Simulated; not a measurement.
# One system, several functionals: SiC (wurtzite, 2H), pyramidal I {10-11} plane, cut in the gap of 1.08 Å between C and Si layers, slip along 1/3<11-23>

Plane waves (420 eV; r2SCAN 500 eV), PAW. Every level runs on PBE's geometry and lattice, references too; where a level's own lattice differs, its energies carry a bias. One fault in a tilted cell, atoms relaxed along the normal alone, height held. The relaxation kept the symmetry of its start, so a lower minimum of less symmetry isn't excluded. Γ-centred 9×5×2 mesh, Fermi-Dirac smearing of 0.05 eV. No spin-orbit coupling.

```
level   highest fault energy of the shifts 1/6, 1/3, 1/2 and 2/3 (J/m²)  pressure of the bulk reference at PBE's lattice (GPa)  cost of a single point against PBEsol's (rough)
------  ---------------------------------------------------------------  -----------------------------------------------------  -----------------------------------------------
LDA                                                                5.19                                                    ___                                              0.9
PBEsol                                                             5.08                                                    ___                                                1
PBE                                                                5.18                                                    0.0                                      like PBEsol
r2SCAN                                                             5.71                                                    ___                                                2
```

Task: Some entries are withheld; supply them.

Result: 
- LDA, pressure of the bulk reference at PBE's lattice (GPa): -7.5
- PBEsol, pressure of the bulk reference at PBE's lattice (GPa): -3.4
- r2SCAN, pressure of the bulk reference at PBE's lattice (GPa): -3.5
